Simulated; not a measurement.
Run on K₂Se (antifluorite, Fm-3m; I4mm only through the displaced atom of the start; 3 atoms in the cell): relaxation of the atoms.

Computed with LDA (PW92), default PAW files made with PBE (plane waves).

The change in words: one atom moved by 0.15 angstrom; relax: default → atoms; relax.f_tol: default → 0.05 eV/Å. Reference geometry:
```
CELL_PARAMETERS angstrom
      0.00000     3.85514     3.85514
      3.85514     0.00000     3.85514
      3.85514     3.85514     0.00000
ATOMIC_POSITIONS crystal
  K  0.25000 0.25000 0.25000
  K  0.75000 0.75000 0.75000
  Se 0.00000 0.00000 0.00000
```

Reference input (self-consistent single point, DFT, LDA (PW92), plane waves, default PAW files made with PBE): basis.ecutwfc = 30.9 Ry; kpoints.mp_grid.grid = 6 6 6; hamiltonian.xc = lda; hamiltonian.pseudopotentials = {kind: paw} (the program's default PAW files); scf.occupations.method = fermi_dirac; scf.occupations.width = 0.0007 Ry. This run's input differs from it in these lines:

Input:
```diff
@@ -9,3 +9,3 @@
     - { symbol: K, position: [0.750000, 0.750000, 0.750000] }
-    - { symbol: Se, position: [0.000000, 0.000000, 0.000000] }
+    - { symbol: Se, position: [0.019455, 0.019455, -0.019455] }
 basis:
@@ -23,2 +23,4 @@
     width: 0.0007 Ry
+relax:
+  f_tol: 0.05
 output:
```

The program printed (abridged):

```
   [... SCF lines of the steps left out ...]
relax step   1: F+E_penalty+E_count = -8379.09810691 eV  Δ(F+E_penalty+E_count) = +0.000e0 eV  max|allowed force component| = 2.525e-1 eV/Å  Δτ_max = 0.0000 Å  (6 SCF iters, dr2 threshold 6.25e-5 eV, accepted)
relax step   2: F+E_penalty+E_count = -8379.11148551 eV  Δ(F+E_penalty+E_count) = -1.338e-2 eV  max|allowed force component| = 1.356e-1 eV/Å  Δτ_max = 0.0458 Å  (5 SCF iters, dr2 threshold 3.99e-6 eV, accepted)
relax step   3: F+E_penalty+E_count = -8379.11705612 eV  Δ(F+E_penalty+E_count) = -5.571e-3 eV  max|allowed force component| = 5.148e-3 eV/Å  Δτ_max = 0.0522 Å  (7 SCF iters, accepted)
the relaxation is at rest under the 8 symmetry operations that the run kept from its start: a minimum is not shown …
Free energy (F): -8379.117056 eV
Internal energy: -8379.117056 eV  (E = F + TS)
E sigma→0 (E₀):  -8379.117056 eV
Fermi energy:    3.375545 eV
--- Forces (eV/Å), atoms counted from 1 ---
  atom   1  K     -0.00000000    -0.00000000     0.00259890
  atom   2  K     -0.00000000     0.00000000     0.00259890
  atom   3  Se    -0.00000000     0.00000000    -0.00512317
--- Stress (GPa, compression-positive) ---
       -1.659729       0.000000       0.000000
        0.000000      -1.659729       0.000000
        0.000000       0.000000      -1.659764
  P = ⅓ Tr σ = -1.6597 GPa (-16.597 kbar)
   [... lines left out ...]
  F+E_penalty+E_count = -8379.11705612 eV   max|allowed force component| = 5.148e-3 eV/Å
  atoms:
    - { symbol: K, position: [0.2563516458802189, 0.2563516458802189, 0.24364835411978109] }
    - { symbol: K, position: [0.756351645880219, 0.756351645880219, 0.743648354119781] }
    - { symbol: Se, position: [0.00675170823956218, 0.00675170823956218, -0.00675170823956218] }
```

The run converged.  The full log also holds: “iter 5 did not close the SCF: its close was put off for the readings that it lacked (scf_convergence_deferred on its scf_iter line)”.

Summary of the result:
| Property | Result |
|---|---|
| Free energy E − TS (on the zero of these files) | -8379.1171 eV |
| Top of the valence band (on the code's own zero) | 2.42 eV |
| Gap on the k-point mesh | 1.87 eV |
| Pressure | -1.66 GPa |
| Largest force (vector length) | 0.005 eV/Å |
| Relaxation steps | 3 |

The starting cell comes from a database of computed structures (which also holds hypothetical and non-ambient phases and stackings), without a prior relaxation at this level. Its lattice was rescaled by up to half a per cent. For this run, on top of that: one atom moved by 0.15 angstrom. The relaxation keeps the symmetry of its start, so its end need not be a minimum. The program's pressure includes its estimate of the finite-basis (Pulay) stress.
